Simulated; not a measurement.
We consider MgS (model structure, started from the HgTe type, Fm-3m, No. 225, 6 atoms in the cell), described by dielectric-dependent PBEsol hybrid (plane waves, PAW).

Run with plane-wave cutoff 460 eV, 9×9×4 k mesh (along the axes of the cell as run), Fermi–Dirac smearing 0.01 eV, exact-exchange fraction 0.181 as found, scalar-relativistic PAW data made under PBE.

Cell (relaxed with PBEsol):

```cif
data_Mg4S4
_chemical_formula_sum 'Mg4 S4'
_space_group_name_H-M_alt 'Fm-3m'
_space_group_IT_number 225
_space_group_name_Hall '-F 4 2 3'
_cell_length_a 5.18199
_cell_length_b 5.18199
_cell_length_c 5.18199
_cell_angle_alpha 90.000
_cell_angle_beta 90.000
_cell_angle_gamma 90.000
loop_
_atom_site_label
_atom_site_type_symbol
_atom_site_symmetry_multiplicity
_atom_site_Wyckoff_symbol
_atom_site_fract_x
_atom_site_fract_y
_atom_site_fract_z
_atom_site_occupancy
Mg1 Mg 4 b 0.50000 0.50000 0.50000 1
S1 S 4 a 0.00000 0.00000 0.00000 1
```
(The calculation used a cell of 6 atoms; values per cell refer to that cell.)

Problem. What does this level give for the band gap and smallest direct gap on the k points sampled?

Solution. 
- band gap: 3.99 eV (indirect)
- smallest direct gap on the k points sampled: 5.00 eV

Note: cell and atoms aren't relaxed at this level (pressure -0.7 GPa).

Computed values are for the static lattice.

Computing time: around 12 core-minutes (rough).

A model structure was made by putting elements into a prototype or built by hand; here it ended with the formula and space group of a phase in our tables.

The program is an electronic-structure code.
